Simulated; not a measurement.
A 48-atom cell of O on the P site in phosphorene, charge 0, off equilibrium (a step of a relaxation). These are PBE, PAW (plane waves to 420 eV) values and carry that method's errors. 2×2×1 shifted k-points, spin-polarised from a moment of 1 μB. The relaxation began from host sites, with small random moves.

```
48
Lattice="13.210 0.000 0.000 0.000 13.890 0.000 0.000 0.000 20.000" Properties=species:S:1:pos:R:3 pbc="T T T"
O      0.145     0.690    10.414
P      1.477     1.753    10.928
P      1.610     2.698     8.901
P     -0.024     4.209     8.917
P     -0.011     5.029    11.034
P      1.640     6.516    11.056
P      1.649     7.356     8.957
P      0.000     8.854     8.986
P      0.011     9.678    11.096
P      1.661    11.168    11.097
P      1.631    12.014     8.978
P      0.091    13.595     8.945
P      3.232     0.343    10.999
P      4.883     1.859    11.086
P      4.926     2.680     8.980
P      3.279     4.169     8.967
P      3.278     5.011    11.074
P      4.932     6.504    11.066
P      4.949     7.342     8.959
P      3.303     8.843     8.961
P      3.312     9.667    11.068
P      4.964    11.156    11.059
P      4.986    11.954     8.939
P      3.325    13.436     8.901
P      6.587     0.391    11.090
P      8.263     1.895    11.105
P      8.237     2.690     8.992
P      6.580     4.176     8.991
P      6.592     5.021    11.088
P      8.250     6.511    11.070
P      8.268     7.345     8.964
P      6.609     8.829     8.960
P      6.623     9.676    11.062
P      8.274    11.169    11.073
P      8.290    11.994     8.967
P      6.618    13.470     8.972
P      9.963     0.423    11.069
P     11.599     1.933    11.057
P     11.530     2.737     8.968
P      9.864     4.207     8.971
P      9.901     5.016    11.085
P     11.546     6.514    11.062
P     11.558     7.359     8.962
P      9.912     8.851     8.972
P      9.931     9.693    11.076
P     11.585    11.195    11.120
P     11.675    12.099     9.050
P      9.937    13.503     8.978
```

Question: Which atoms (counted from 1) feel the largest forces, and how much energy is released by the end of this relaxation?

Answer: 
```tsv
atom	Fx	Fy	Fz	size (eV/Å)
P38	-0.90	0.61	0.25	1.12
O1	0.90	-0.64	0.19	1.11
P2	-0.26	-0.23	-0.21	0.41
P3	0.23	0.28	-0.12	0.38
```
Relaxation lowers the energy by 0.54 eV.
